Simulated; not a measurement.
Cd on the Li site (Cd_Li) in rock-salt LiF: one set of geometries, relaxed with PBE, evaluated (PAW, plane waves to 420 eV, 500 eV under r2SCAN) with PBE, r2SCAN.

Set-up: 64-site cell; 2×2×2 shifted k-points; start: the Li site; finite-size errors of tenths of an eV; the potential alignment is doubtful for the charged states, which doesn't affect the neutral values below.

| quantity | PBE | r2SCAN |
|---|---|---|
| host gap (eV) | 8.83 | 9.79 |
| neutral formation energy against hcp Cd, bcc Li (eV) | 6.43 | 6.23 |
| largest moment on one atom at charge 0 (μB) | 0.155 | 0.156 |

PBE narrows the gap by 0.96 eV against r2SCAN, the highest level run.

The program is a code for electronic structure.
